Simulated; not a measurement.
Starting geometry of a relaxation of a model of amorphous Si12Ge12O48, as a machine-learned potential (CHGNet) left it. It is a model cell: composition and starting density were chosen by hand, and all elements were melted together.

```yaml
crystal:
  lattice:
    - [10.34602, 0.00000, 0.00000]
    - [0.00000, 10.34602, 0.00000]
    - [0.00000, 0.00000, 10.34602]
  atoms:
    - { symbol: Si, position: [0.57042, 0.40059, 0.40786] }
    - { symbol: Si, position: [0.34174, 0.16318, 0.06101] }
    - { symbol: Si, position: [0.72967, 0.05096, 0.37119] }
    - { symbol: Si, position: [0.46176, 0.09800, 0.80417] }
    - { symbol: Si, position: [0.71318, 0.42145, 0.16421] }
    - { symbol: Si, position: [0.71438, 0.64619, 0.99990] }
    - { symbol: Si, position: [0.23119, 0.42553, 0.96640] }
    - { symbol: Si, position: [0.45403, 0.02393, 0.31478] }
    - { symbol: Si, position: [0.18687, 0.65870, 0.32718] }
    - { symbol: Si, position: [0.64844, 0.87366, 0.17168] }
    - { symbol: Si, position: [0.13079, 0.77645, 0.76974] }
    - { symbol: Si, position: [0.53823, 0.85153, 0.93070] }
    - { symbol: Ge, position: [0.77437, 0.48092, 0.61250] }
    - { symbol: Ge, position: [0.30265, 0.43010, 0.50538] }
    - { symbol: Ge, position: [0.90507, 0.97548, 0.80396] }
    - { symbol: Ge, position: [0.71454, 0.05055, 0.66866] }
    - { symbol: Ge, position: [0.93127, 0.51859, 0.35093] }
    - { symbol: Ge, position: [0.27684, 0.71553, 0.03303] }
    - { symbol: Ge, position: [0.21496, 0.25342, 0.73687] }
    - { symbol: Ge, position: [0.51547, 0.62509, 0.56685] }
    - { symbol: Ge, position: [0.96679, 0.54116, 0.85026] }
    - { symbol: Ge, position: [0.92312, 0.24295, 0.23571] }
    - { symbol: Ge, position: [0.32324, 0.84840, 0.53019] }
    - { symbol: Ge, position: [0.07565, 0.11409, 0.98766] }
    - { symbol: O, position: [0.48438, 0.94186, 0.81404] }
    - { symbol: O, position: [0.28443, 0.38109, 0.82431] }
    - { symbol: O, position: [0.03180, 0.64382, 0.30114] }
    - { symbol: O, position: [0.66655, 0.49831, 0.03462] }
    - { symbol: O, position: [0.89082, 0.55448, 0.51207] }
    - { symbol: O, position: [0.68899, 0.36615, 0.51230] }
    - { symbol: O, position: [0.27323, 0.30744, 0.06647] }
    - { symbol: O, position: [0.18960, 0.32352, 0.58134] }
    - { symbol: O, position: [0.20707, 0.76258, 0.44340] }
    - { symbol: O, position: [0.54966, 0.55920, 0.41276] }
    - { symbol: O, position: [0.79571, 0.52331, 0.25212] }
    - { symbol: O, position: [0.45581, 0.16427, 0.94914] }
    - { symbol: O, position: [0.32785, 0.12609, 0.72399] }
    - { symbol: O, position: [0.73000, 0.98414, 0.51385] }
    - { symbol: O, position: [0.74553, 0.91454, 0.77433] }
    - { symbol: O, position: [0.58229, 0.10832, 0.35743] }
    - { symbol: O, position: [0.02306, 0.88385, 0.72778] }
    - { symbol: O, position: [0.08225, 0.20305, 0.83774] }
    - { symbol: O, position: [0.24689, 0.51694, 0.36824] }
    - { symbol: O, position: [0.86440, 0.43906, 0.75469] }
    - { symbol: O, position: [0.48272, 0.78942, 0.54457] }
    - { symbol: O, position: [0.86653, 0.11988, 0.71315] }
    - { symbol: O, position: [0.15975, 0.77844, 0.92636] }
    - { symbol: O, position: [0.41376, 0.80713, 0.01517] }
    - { symbol: O, position: [0.65318, 0.59207, 0.66268] }
    - { symbol: O, position: [0.35458, 0.99183, 0.43562] }
    - { symbol: O, position: [0.59680, 0.36729, 0.25581] }
    - { symbol: O, position: [0.94900, 0.00230, 0.96591] }
    - { symbol: O, position: [0.84644, 0.15574, 0.36004] }
    - { symbol: O, position: [0.25899, 0.82046, 0.68835] }
    - { symbol: O, position: [0.51377, 0.88763, 0.25647] }
    - { symbol: O, position: [0.07427, 0.46027, 0.96066] }
    - { symbol: O, position: [0.43395, 0.33304, 0.45284] }
    - { symbol: O, position: [0.62356, 0.94274, 0.03048] }
    - { symbol: O, position: [0.23439, 0.05746, 0.00778] }
    - { symbol: O, position: [0.04638, 0.17082, 0.14607] }
    - { symbol: O, position: [0.69995, 0.72988, 0.13494] }
    - { symbol: O, position: [0.38535, 0.11299, 0.20302] }
    - { symbol: O, position: [0.00206, 0.36539, 0.32471] }
    - { symbol: O, position: [0.06680, 0.63186, 0.74383] }
    - { symbol: O, position: [0.80638, 0.29897, 0.12401] }
    - { symbol: O, position: [0.61675, 0.71743, 0.89727] }
    - { symbol: O, position: [0.58364, 0.14918, 0.71483] }
    - { symbol: O, position: [0.31385, 0.55326, 0.00362] }
    - { symbol: O, position: [0.24481, 0.72577, 0.19801] }
    - { symbol: O, position: [0.86403, 0.64132, 0.94511] }
    - { symbol: O, position: [0.75946, 0.94459, 0.25767] }
    - { symbol: O, position: [0.36961, 0.54575, 0.61597] }
```

Calculation: PBE, scalar-relativistic without spin-orbit coupling (plane waves to 420 eV, PAW). Sampling: the zone centre alone; Fermi-Dirac width 0.02 eV; no spin polarisation. The cell may change its volume and shape.

Neighbours within Si-Si 2.60 Å, Si-Ge 2.70 Å, Si-O 1.90 Å, Ge-Ge 2.81 Å, Ge-O 2.04 Å, O-O 1.58 Å count as bonded. Two cations that share two anions don't count as bonded, nor two that share one unless they lie closer than Si-Si 2.38 Å, Si-Ge 2.47 Å, Ge-Ge 2.57 Å.

Q: What does the relaxation do?

A: The energy falls by 14 meV/atom in 11 steps, and the largest force component goes from 0.36 to 0.025 eV/Å. The calculation finished and met its thresholds. The volume changes by +4.6 %, to 1158.2 Å³ (the energy change holds a step of up to some meV/atom where a fresh plane-wave basis is taken at the new cell). Stress components of up to 0.1 GPa stay. Mean coordination at one set of cut-offs (metal atoms count anions alone where O, N, F or Cl are present): Si 4.00 to 4.00, Ge 4.00 to 4.00, O 2.00 to 2.00.

Q: How do the atoms move (Å, apart from the cell's own change and a common shift)?

A: 
| atom | dx | dy | dz |
|---|---|---|---|
| O51 | 0.27 | 0.02 | 0.25 |
| O57 | 0.24 | 0.05 | 0.27 |
| O53 | -0.31 | -0.01 | -0.20 |
| O28 | -0.09 | 0.27 | 0.22 |
| O65 | 0.09 | 0.33 | -0.09 |
| O27 | 0.17 | -0.29 | -0.04 |
| Si1 | 0.20 | 0.05 | 0.22 |
| O30 | 0.16 | 0.04 | 0.25 |
| O46 | 0.04 | 0.06 | -0.28 |
| O40 | -0.22 | -0.14 | -0.11 |
| Ge23 | -0.05 | -0.26 | -0.10 |
| O50 | -0.16 | -0.21 | -0.03 |
| O33 | 0.03 | -0.26 | -0.03 |
| O39 | 0.11 | 0.20 | 0.10 |
| O48 | -0.02 | -0.19 | -0.16 |
| O29 | 0.16 | -0.18 | 0.02 |
| O43 | 0.22 | -0.07 | -0.01 |
| Si5 | 0.10 | 0.18 | 0.11 |
| Ge14 | 0.21 | 0.04 | 0.09 |
| O66 | 0.13 | 0.18 | -0.01 |
| Si3 | -0.20 | -0.02 | -0.10 |
| O44 | 0.00 | 0.12 | 0.18 |
| Ge15 | 0.08 | 0.18 | -0.08 |
| O62 | -0.17 | -0.13 | -0.04 |
| O63 | -0.07 | -0.20 | 0.02 |
| Ge17 | 0.09 | -0.18 | 0.00 |
| O58 | -0.20 | -0.03 | -0.04 |
| O64 | -0.10 | 0.16 | 0.03 |
| Si8 | -0.13 | -0.14 | -0.04 |
| O34 | 0.18 | -0.03 | 0.05 |
| Si9 | 0.10 | -0.16 | -0.01 |
| Si6 | 0.02 | 0.16 | 0.10 |
| O71 | -0.17 | 0.03 | -0.04 |
| O60 | -0.16 | -0.04 | -0.04 |
| O41 | 0.09 | 0.15 | 0.04 |
| Ge18 | 0.01 | -0.15 | -0.08 |
| O32 | 0.08 | 0.15 | 0.01 |
| O68 | -0.10 | -0.12 | -0.03 |
| Si2 | -0.14 | -0.06 | -0.05 |
| O52 | -0.02 | 0.14 | -0.07 |
| O38 | -0.13 | 0.08 | 0.00 |
| O69 | 0.07 | -0.12 | -0.06 |
| O31 | -0.11 | -0.09 | -0.03 |
| O42 | -0.05 | 0.08 | -0.11 |
| O35 | 0.12 | 0.07 | 0.03 |
| Ge13 | 0.08 | 0.04 | 0.11 |
| O37 | 0.04 | 0.13 | -0.03 |
| O54 | -0.04 | -0.12 | -0.05 |
| O61 | 0.04 | 0.12 | 0.05 |
| O45 | -0.01 | -0.13 | -0.03 |
| O36 | -0.10 | -0.07 | -0.05 |
| O59 | -0.11 | 0.06 | -0.02 |
| Ge22 | -0.09 | 0.05 | -0.07 |
| Ge24 | -0.09 | 0.07 | -0.04 |
| Ge16 | 0.03 | 0.10 | -0.04 |
| O55 | -0.09 | -0.07 | 0.02 |
| O70 | 0.00 | 0.01 | 0.11 |
| Ge21 | -0.04 | 0.07 | 0.07 |
| Ge20 | 0.08 | -0.06 | 0.02 |
| O25 | -0.01 | 0.07 | -0.07 |
| O72 | 0.09 | -0.02 | 0.04 |
| Ge19 | 0.04 | 0.08 | 0.03 |
| O47 | -0.03 | -0.09 | 0.01 |
| Si10 | -0.08 | 0.02 | 0.00 |
| Si7 | -0.05 | -0.03 | -0.04 |
| O49 | 0.06 | 0.01 | 0.03 |
| O67 | 0.03 | 0.06 | -0.01 |
| Si11 | -0.06 | 0.03 | 0.02 |
| O56 | -0.04 | -0.05 | -0.01 |
| O26 | -0.04 | 0.02 | -0.04 |
| Si12 | -0.03 | 0.02 | -0.04 |
| Si4 | -0.01 | 0.03 | -0.04 |
